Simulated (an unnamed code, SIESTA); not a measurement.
An unnamed-code input for a self-consistent single point of NaCuO2 (C2/m, 4 atoms in the cell) (DFT, PBEsol, plane waves, PAW files made with PBE):

Unnamed-code input:
```yaml
crystal:
  lattice:
    - [3.093393, -1.333427, 0.000000]
    - [3.093393, 1.333427, 0.000000]
    - [-2.988765, 0.000000, 5.084177]
  atoms:
    - { symbol: Na, position: [0.000000, 0.000000, 0.500000] }
    - { symbol: Cu, position: [0.000000, 0.000000, 0.000000] }
    - { symbol: O, position: [0.569040, 0.569040, 0.228040] }
    - { symbol: O, position: [0.430960, 0.430960, 0.771960] }
basis:
  ecutwfc: 420.0
kpoints:
  mp_grid: { grid: [11, 11, 5] }
hamiltonian:
  xc: pbesol
  pseudopotentials: { paw: { folder: ./paw }, kind: paw }
scf:
  occupations: { method: fermi_dirac, width: 0.01 }
output:
  forces: true
  eigenvalues: true
  stress: true
```

Question: Write the same calculation as an input for SIESTA.

Answer: One input that does it (others would too):

```
# files in the folder: Na.psml Cu.psml O.psml (PseudoDojo PBEsol standard)
SystemName  NaCuO2
SystemLabel NaCuO2

NumberOfAtoms                4
NumberOfSpecies              3
%block ChemicalSpeciesLabel
  1 11 Na
  2 29 Cu
  3 8 O
%endblock ChemicalSpeciesLabel
LatticeConstant              1.0 Bohr
%block LatticeVectors
     5.845665566   -2.519811837    0.000000000
     5.845665566    2.519811837    0.000000000
    -5.647947301    0.000000000    9.607702099
%endblock LatticeVectors
AtomicCoordinatesFormat      Ang
%block AtomicCoordinatesAndAtomicSpecies
    -1.494382500    0.000000000    2.542088500  1
     0.000000000    0.000000000    0.000000000  2
     2.838970735   -0.000000000    1.159395723  3
     0.359050265    0.000000000    3.924781277  3
%endblock AtomicCoordinatesAndAtomicSpecies

XC.functional                GGA
XC.authors                   PBEsol
PAO.BasisSize                TZP
PAO.EnergyShift              0.01 Ry
MeshCutoff                   350 Ry
%block kgrid.MonkhorstPack
   11   0   0  0.0
    0  11   0  0.0
    0   0   5  0.0
%endblock kgrid.MonkhorstPack
OccupationFunction           FD
ElectronicTemperature        116.05 K

MaxSCFIterations             150
SCF.Mixer.Method             Broyden
SCF.Mixer.Weight             0.25
SCF.Mixer.History            8
SCF.DM.Tolerance             1.0E-05
Diag.ParallelOverK           true
WriteForces                  true
Charge.Mulliken              end
```

Basis, cutoffs, solver keys and any potentials are the target program's own. This input uses DFT, GGA PBEsol, numerical atomic orbitals TZP, PseudoDojo PBEsol standard norm-conserving potentials (rewritten from UPF to PSML).

The starting cell comes from a database of computed structures (which also holds hypothetical and non-ambient phases and stackings), without a prior relaxation at this level. Its lattice was rescaled by a random factor within 2.5 % of one. For this run, on top of that: lattice scaled by 0.98.
